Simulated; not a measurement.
Consider a 24-atom cell of (Ti,Hf)O2 started in the rutile structure, site fractions Ti 0.625, Hf 0.375, short-range order +0.47 among the nearest mixed sites of the first mixed sublattice (0 is random, a negative value favours unlike neighbours), space group Pmmm at the end, an ordered arrangement that its symmetry holds. Its start:

```xyz
24
Lattice="4.7289 4.7289 0.0000 -4.7330 4.7330 0.0000 0.0000 0.0000 6.1337" Properties=species:S:1:pos:R:3 pbc="T T T"
Hf     0.0000     0.0000     0.0000
Ti     0.0000     0.0000     3.0669
Ti    -0.0020     4.7309     0.0000
Ti    -0.0020     4.7309     3.0669
Ti     2.3645     2.3645     1.5445
Ti     2.3645     2.3645     4.5893
Hf    -2.3665     2.3665     1.5485
Hf    -2.3665     2.3665     4.5852
O      1.4748     1.4748     0.0000
O      1.4548     1.4548     3.0669
O      1.3937     6.1266     0.0000
O      1.3783     6.1113     3.0669
O      0.9212     3.8077     1.5293
O      0.9212     3.8077     4.6044
O     -3.8227     3.8227     1.6143
O     -3.8227     3.8227     4.5195
O     -0.9253     5.6542     1.5293
O     -0.9253     5.6542     4.6044
O     -0.9102     0.9102     1.6143
O     -0.9102     0.9102     4.5195
O      3.2541     3.2541     0.0000
O      3.2741     3.2741     3.0669
O     -1.3977     3.3352     0.0000
O     -1.3824     3.3506     3.0669
```

The numbers are results of PBE (plane waves to 420 eV, PAW), not measurements. Spin–orbit coupling is left out; the runs are not spin-polarised; PBE gaps are too small against experiment. Its k-point mesh 4×4×4, Fermi–Dirac width 0.01 eV.

Q: Predict the alloy's volume, bond lengths and gap.

A: The volume per atom comes out as 11.51 Å³, the O–Ti bonds (within 1.22 times the sum of covalent radii) is 2.001 Å on average, from 1.937 to 2.066 (30) and the Hf–O bonds (within 1.22 times the sum of covalent radii) is 2.071 Å on average, from 2.063 to 2.094 (18). The PBE gap over the mesh and listed points off it comes out as 1.94 eV.
